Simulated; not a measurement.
The reference is BaTiO3 (space group P4mm, No. 99; a = 3.9722 Å, c = 4.1130 Å).

All numbers come from r2SCAN (plane waves to 500 eV, PAW, spin-orbit coupling left out).

Carriers are added at fixed cell with a uniform background; the Fermi–Dirac width is that of 300 K.

One change was made to it. Results:

The gap character is still indirect, A → Γ; the gap between the host's bands goes up by 0.14 eV to 2.37 eV; the largest internal atomic displacement comes out as 0.015 Å; the Fermi level relative to the doped band's edge (positive inside the band; to 0.05 eV) amounts to +0.35 eV.

Which of these changes matches the shifts?
A. electrons 3.0×10^21 cm⁻³
B. electrons 2.0×10^22 cm⁻³
C. holes 2.0×10^22 cm⁻³
D. electrons 2.0×10^21 cm⁻³

D, electrons 2.0×10^21 cm⁻³. For comparison, the gap between the host's bands in the other runs: electrons 2.0×10^22 cm⁻³ gives 3.63 eV; holes 2.0×10^22 cm⁻³ gives 2.72 eV; electrons 3.0×10^21 cm⁻³ gives 2.42 eV.

Charged cell with a jellium background: band edges are those of the host's band count, energies are not comparable with the neutral cell, and many-body gap narrowing is missing. Relaxations started from symmetric cells, and stability against distortions was not tested. The final runs are not spin-polarised. Labels are those of the standard path for the cell's own space group.

The program is a first-principles code.
